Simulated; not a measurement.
## A computed series for HfSi2: response to strain

Consider HfSi₂ (space group Cmcm, No. 63; a = 3.683 Å, b = 14.598 Å, c = 3.658 Å). Axes: x, y, z lie along a, b, c of the conventional cell.

Strains are applied to the cell and any free atomic positions relax; under biaxial strain the out-of-plane vector relaxes too.

Computed with PBE (PAW; 420 eV plane waves; no SOC).

Notes on the quantities. energy relative to the base: free energy F; pressure: mean of the normal stresses, compression positive.

| variant | energy relative to the base | pressure | shortest interatomic distance | space group |
|---|---|---|---|---|
| base | 0 meV/atom | 0.0 GPa | 2.421 Å | Cmcm (No. 63) |
| biaxial strain −3.92 %, plane normal [001], relaxed out of plane | +40 meV/atom | 6.9 GPa | 2.436 Å | Cmcm (No. 63) |
| biaxial strain −3.18 %, plane normal [001], relaxed out of plane | +26 meV/atom | 5.5 GPa | 2.431 Å | Cmcm (No. 63) |
| isotropic strain −2.96 % | +58 meV/atom | 14.3 GPa | 2.371 Å | Cmcm (No. 63) |
| isotropic strain +4.33 % | +99 meV/atom | -12.8 GPa | 2.493 Å | Cmcm (No. 63) |
| uniaxial strain ε_xx = +0.65 % | +0.5 meV/atom | -0.9 GPa | 2.425 Å | Cmcm (No. 63) |
| uniaxial strain ε_yy = +3.10 % | [?] | [?] | [?] | Cmcm (No. 63) |
| uniaxial strain ε_zz = −4.46 % | +30 meV/atom | 7.6 GPa | 2.374 Å | Cmcm (No. 63) |
| uniaxial strain ε_zz = +1.77 % | +4.2 meV/atom | -2.4 GPa | 2.440 Å | Cmcm (No. 63) |
| tensor shear ε_xz = +2.42 % | +15 meV/atom | 0.6 GPa | 2.416 Å | C2/c (No. 15) |

Q: Complete the table.

A: 
- uniaxial strain ε_yy = +3.10 %, energy relative to the base: +8.5 meV/atom
- uniaxial strain ε_yy = +3.10 %, pressure: -3.2 GPa
- uniaxial strain ε_yy = +3.10 %, shortest interatomic distance: 2.427 Å

Without a gap, meshes like the base's 13×13×13 leave anisotropic stresses uncertain by several tenths of a GPa, and small strain energies with them. Stability against distortions was not tested. All final runs are without spin polarisation.
